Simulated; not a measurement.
Cost and result by functional for the surface energy of the (111) surface of bcc Rb in its 1x1 cell, outermost plane spacing 1.64 Å in the ideal cut, in the program (plane waves, PAW). Single points on the PBE structure, on one kind of machine; costs are rough ratios of the slab run's core time (references not counted) to the cheapest single point. r2SCAN's cost holds its higher cutoff (500 against 420 eV). Differences are taken against r2SCAN for comparison alone: no measured value is at hand, so the table doesn't rank accuracy.

Slab: 7 atoms, 9.8 Å thick at the start (thin: gaps and levels are the slab's own); k 6x6x1, smearing 0.1 eV, dipole-corrected; all atoms relaxed; held to the start's symmetry, so lower structures may exist; no spin, no spin-orbit, no U. These notes are the PBE run's.

```json
[
 {"functional": "LDA", "relative cost": "1", "surface energy (J/m²)": "0.12", "less r2SCAN (J/m²)": "0.01"},
 {"functional": "PBEsol", "relative cost": "1", "surface energy (J/m²)": "0.12", "less r2SCAN (J/m²)": "0.00"},
 {"functional": "RPBE", "relative cost": "1", "surface energy (J/m²)": "0.09", "less r2SCAN (J/m²)": "-0.03"},
 {"functional": "r2SCAN", "relative cost": "3", "surface energy (J/m²)": "0.11", "less r2SCAN (J/m²)": "0.00"},
 {"functional": "PBE (the relaxed run's value)", "relative cost": "–", "surface energy (J/m²)": "0.10", "less r2SCAN (J/m²)": "-0.01"}
]
```

The values span 0.03 J/m², while the single points' costs differ by a factor of roughly 3. Differences are of unrounded values.

The program is a code for electronic structure.
